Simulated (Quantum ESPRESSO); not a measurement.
A working Quantum ESPRESSO input for a (111) slab of SnO (cut from a parent of space group no. 129; 16 atoms in the cell) (DFT, PBE, plane waves, GBRV 1.5 ultrasoft (PBE) pseudopotentials):

```fortran
&CONTROL
  calculation = 'scf'
  outdir = './tmp'
  pseudo_dir = './'
  tprnfor = .true.
  tstress = .true.
/
&SYSTEM
  ibrav = 0
  nat = 16
  ntyp = 2
  ecutwfc = 40
  ecutrho = 200
  occupations = 'smearing'
  smearing = 'marzari-vanderbilt'
  degauss = 0.0073499
/
&ELECTRONS
  conv_thr = 1.0d-9
  mixing_beta = 0.3
/
ATOMIC_SPECIES
Sn   118.7100  sn_pbe_v1.4.uspp.F.UPF
O     15.9990  o_pbe_v1.2.uspp.F.UPF
CELL_PARAMETERS {angstrom}
   5.312485000     0.000000000     0.000000000
   2.656242500     5.497857000     0.000000000
   0.000000000     0.000000000    20.332800000
ATOMIC_POSITIONS {crystal}
Sn    0.341008000    0.317984000    0.295090000
Sn    0.638149500    0.723701000    0.356547000
Sn    0.957721000    0.084558000    0.411208000
Sn    0.254862000    0.490276000    0.472670000
Sn    0.574433500    0.851133000    0.527330000
Sn    0.871575000    0.256850000    0.588788000
Sn    0.191146500    0.617707000    0.643453000
Sn    0.488288000    0.023424000    0.704910000
O     0.239578500    0.020843000    0.325818000
O     0.739578500    0.020843000    0.325818000
O     0.856291500    0.787417000    0.441936000
O     0.356291500    0.787417000    0.441936000
O     0.473004500    0.553991000    0.558059000
O     0.973004500    0.553991000    0.558059000
O     0.089717000    0.320566000    0.674182000
O     0.589717000    0.320566000    0.674182000
K_POINTS {automatic}
4 4 1  0 0 0
```

The run converged in 15 iterations: free energy E − TS -20849.6742 eV; top of the valence band (on the code's own zero) 2.27 eV; gap on the k-point mesh 0.69 eV; pressure averaged over the cell with its vacuum 0.14 GPa; largest force (vector length) 2.424 eV/Å. Each of these slips is then made, one at a time:

(1)
```diff
-CELL_PARAMETERS {angstrom}
-   5.312485000     0.000000000     0.000000000
-   2.656242500     5.497857000     0.000000000
-   0.000000000     0.000000000    20.332800000
```

(2)
```diff
-  nat = 16
+  nat = 17
```

**Question.** How does each altered input end?

**Answer.** 
(1) No cell vectors for a free lattice. The program stopped before any SCF iteration.
```
Error in routine cell_base_init (1):
ibrav=0: must read cell parameters
```

(2) An atom count that does not match the list of atoms. The program stopped before any SCF iteration.
```
Error in routine read_cards (17):
wrong number of columns in ATOMIC_POSITIONS
```

The starting cell comes from a database of computed structures (which also holds hypothetical and non-ambient phases and stackings), without a prior relaxation at this level. The slab is cut from that crystal, and its faces are unrelaxed. Its lattice was rescaled in the plane by a random factor within 2.5 % of one. Spin polarisation is off, though cut faces can carry moments; a gap of a slab can lie between surface states. In the base run, forces exceed 1 eV/Å.

Left out of this page: 1 run of the series stopped by limits of time or memory; 3 runs of the series outside the window shown, repeating another row's setting, or not comparable; 1 run of the series unsound by tests on forces, stress, charge or solver warnings.
